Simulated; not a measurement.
# Stackings of Hf-slab on WSe2

Shifts are of the upper layer in fractions of its own cell; each row is held in its registry by symmetry or ends near it. The vacuum step is the top level less the bottom one. Sheets (WSe2 trigonal-prismatic (1H); layers strained to one cell).

Methods: PBE+D3(BJ) (plane waves to 420 eV, PAW); PBE (plane waves to 420 eV, PAW); r2SCAN (plane waves to 500 eV, PAW). Geometries and values that name no level are of the first. No spin–orbit coupling; with elements this heavy it can move edges by tenths of an eV. A dipole correction is on.

| registry and contact | space group | spacing (Å) | energy over the lowest (meV/Å²) | vacuum step (eV) |
|---|---|---|---|---|
| antiparallel, shifted by (1/3,2/3), started at 2.9 Å; facing atoms over hollows or bridges | P3m1 | 2.34 | 38.9 | +0.11 |
| antiparallel, shifted by (2/3,1/3), started at 2.9 Å; facing atoms over hollows or bridges | P3m1 | 1.97 | 7.7 | +0.35 |
| parallel, no shift, started at 2.9 Å; facing atoms over hollows or bridges | P3m1 | 2.04 | 0.0 | +0.38 |
| parallel, shifted by (1/3,2/3), started at 2.9 Å; facing Hf atop Se | P3m1 | 2.78 | 34.3 | +0.10 |
| parallel, shifted by (2/3,1/3), started at 2.9 Å; facing atoms over hollows or bridges | P3m1 | ___ | ___ | +0.10 |

Question: Complete the blanks.

Answer: 
- parallel, shifted by (2/3,1/3), started at 2.9 Å; facing atoms over hollows or bridges, energy over the lowest (meV/Å²): 43.1
- parallel, shifted by (2/3,1/3), started at 2.9 Å; facing atoms over hollows or bridges, spacing (Å): 2.26
